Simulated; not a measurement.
Consider a (11-20) superlattice of 1 layers of ZnO and 5 of CdO (both in the wurtzite type), in-plane lattice that of CdO; the cell holds Zn2O12Cd10 (CdO held in this type, which need not be the stable form).

The numbers are results of PBE (plane waves to 420 eV, PAW), not measurements. Spin–orbit coupling is left out; PBE gaps are too small against experiment. Its k-point mesh 5×5×3, Fermi–Dirac width 0.01 eV.

Task: Predict its period, and whether PBE gives it an ordinary semiconductor gap.

Result: period: 10.60 Å
in-plane lattice vector: 6.357 Å
strain of bulk ZnO held on this lattice, in plane and along the normal: +11.91 and +9.50 %, then -7.50 %
ordinary PBE gap: none. At Γ the conduction-type state, spread over the whole cell and rich in Cd, lies below the top of the O-type valence states, so the band order is inverted. The 0.05 eV between filled and empty bands at the sampled k-points is no band gap to rely on, as bands may cross between these points.
